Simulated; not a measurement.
**Energy of Mg2Sn (space group No. 224) less that of antifluorite Mg2Sn, by level of theory**

The No. 224 cell is a hypothetical cuprite-type (Cu2O-type) structure, with Mg on the Cu sites and Sn on the O sites. No measured value is used here.

### Question
Put these levels in order of the energy of Mg2Sn (space group No. 224) less that of antifluorite Mg2Sn that they give for Mg2Sn, smallest first: PBE, PBE-D3(BJ), PBEsol.

### Answer
PBE (530 meV/atom), PBEsol (595 meV/atom), PBE-D3(BJ) (645 meV/atom)

Each level is taken at its own relaxed cell. The program's density-functional and Hartree–Fock values are scalar-relativistic unless marked +SOC, with PAW data made under PBE.
